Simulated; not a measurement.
## A computed series for CdSe: response to strain

Take CdSe in the zinc blende structure (space group F-43m, No. 216; a = 6.0075 Å) as the base.

Strains are applied to the cell and any free atomic positions relax.

Method: LDA, without spin-orbit coupling.

Candidates:
(a) isotropic strain −3.00 %
(b) isotropic strain +1.50 %
(c) isotropic strain −2.00 %
(d) isotropic strain −0.50 %

Notes on the quantities. energy relative to the base: free energy F.

Task: Order them by energy relative to the base, lowest first.

Result: (d) isotropic strain −0.50 % (+1.1 meV/atom), (b) isotropic strain +1.50 % (+9.4 meV/atom), (c) isotropic strain −2.00 % (+19 meV/atom), (a) isotropic strain −3.00 % (+45 meV/atom)

Stability against distortions was not tested.
